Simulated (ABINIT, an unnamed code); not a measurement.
An unnamed-code input for a self-consistent single point of MoS2 (P1, 3 atoms in the cell) (DFT, LDA (PW92), plane waves, PAW files made with PBE):

Unnamed-code input:
```yaml
crystal:
  lattice:
    - [3.14496500, 0.00000000, 0.00000000]
    - [-1.57248300, 2.72361900, 0.00000000]
    - [0.00000000, 0.00000000, 17.12138400]
  atoms:
    - { symbol: Mo, position: [-0.00142300, 0.00266500, 0.00123400] }
    - { symbol: S, position: [0.33788100, 0.68461200, 0.08754100] }
    - { symbol: S, position: [0.33020800, 0.64605700, 0.91122500] }
basis:
  ecutwfc: 30.9 Ry
kpoints:
  mp_grid:
    grid: [6, 6, 1]
hamiltonian:
  xc: lda
  pseudopotentials:
    paw: { folder: ./paw }
    kind: paw
scf:
  occupations:
    method: fixed
output:
  forces: true
  eigenvalues: true
  stress: true
```

Question: Give the ABINIT input for the same structure, mesh, smearing and functional.

Answer: One input that does it (others would too):

```
# MoS2, JTH v2.0 LDA PAW
pp_dirpath "./"
pseudos "Mo.LDA_PW-JTH.xml, S.LDA_PW-JTH.xml"
acell 3*1.0
rprim
         5.9431225215    0.0000000000    0.0000000000
        -2.9715622056    5.1468939778    0.0000000000
         0.0000000000    0.0000000000   32.3547266345
natom 3
ntypat 2
znucl 42 16
typat 1 2 2
xred
         0.9985770000    0.0026650000    0.0012340000
         0.3378810000    0.6846120000    0.0875410000
         0.3302080000    0.6460570000    0.9112250000
ecut 571 eV
pawecutdg 1143 eV
pawxcdev 0
ixc 7
occopt 1
nband 16
kptopt 1
ngkpt 6 6 1
nshiftk 1
shiftk 0 0 0
nstep 80
tolvrs 1.0e-10
diemac 6
prtwf 0
prtden 0
enunit 1
```

Basis settings and potentials, where a program has them, do not carry over. This input uses DFT, LDA (PW92), plane waves, PAW (JTH v2.0 LDA PAW). LDA parametrisations can differ slightly between programs.

The starting cell comes from a database of computed structures (which also holds hypothetical and non-ambient phases and stackings), without a prior relaxation at this level. Its lattice was rescaled by a random factor within 2.5 % of one. For this run, on top of that: atoms moved at random.
